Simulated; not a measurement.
# A computed series for CdS: response to strain

Start from CdS in the zinc blende structure (space group F-43m, No. 216; a = 5.9267 Å). Axes: x, y, z lie along the cube axes.

Strains are applied to the cell and any free atomic positions relax.

All numbers come from PBE, scalar-relativistic without spin-orbit coupling.

Candidates:
(a) tensor shear ε_xy = +1.71 %
(b) tensor shear ε_xy = +1.14 %
(c) tensor shear ε_xy = +1.43 %

Notes on the quantities. energy relative to the base: free energy F.

Task: Order them by energy relative to the base, lowest first.

Result: (b) tensor shear ε_xy = +1.14 % (+1.1 meV/atom), (c) tensor shear ε_xy = +1.43 % (+1.7 meV/atom), (a) tensor shear ε_xy = +1.71 % (+2.4 meV/atom)

Whether these cells are dynamically stable was not tested.
